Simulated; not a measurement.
Band offset of SrTiO3/SrHfO3 (001) on SrHfO3 by the potential line-up, from a (001) superlattice of 4 unit cells of SrTiO3 and 4 of SrHfO3 (both in the cubic perovskite type), in-plane lattice that of SrHfO3; the last plane of SrHfO3 is replaced by that of SrTiO3, so both interfaces are alike; the cell holds Sr8O24Ti5Hf3 (SrHfO3 held in this type, which need not be the stable form; untilted and non-polar, as the cell's symmetry holds it, where a distortion can lie lower). Offsets are the edge of SrHfO3 less that of SrTiO3.

Values marked by level come from PBE (plane waves to 420 eV, PAW); HSE06 (plane waves to 420 eV, PAW). Geometries and values that name no level are of the first. Scalar-relativistic, without spin–orbit coupling; the runs are not spin-polarised; PBE gaps are too small against experiment. Its k-point mesh 6×6×1, Fermi–Dirac width 0.01 eV. HSE06 ran on meshes of its own (5×5×5); its edges and gaps are taken over the mesh and over extra points off it, mostly where PBE has its edges.

| quantity (eV) | SrTiO3 | SrHfO3 |
|---|---|---|
| valence edge over the bulk's mean potential (HSE06) | 4.091 | 4.007 |
| conduction edge over the same (HSE06) | 7.133 | 9.317 |

In the superlattice the mean electrostatic potential energy in SrHfO3 lies -0.062 eV against that in SrTiO3 (PBE).

Task: Work out the offsets and the type of alignment.

Result: Valence: 4.007 − (4.091) + (-0.062) = -0.15 eV. Conduction: 9.317 − (7.133) + (-0.062) = +2.12 eV. The junction is type I (straddling).
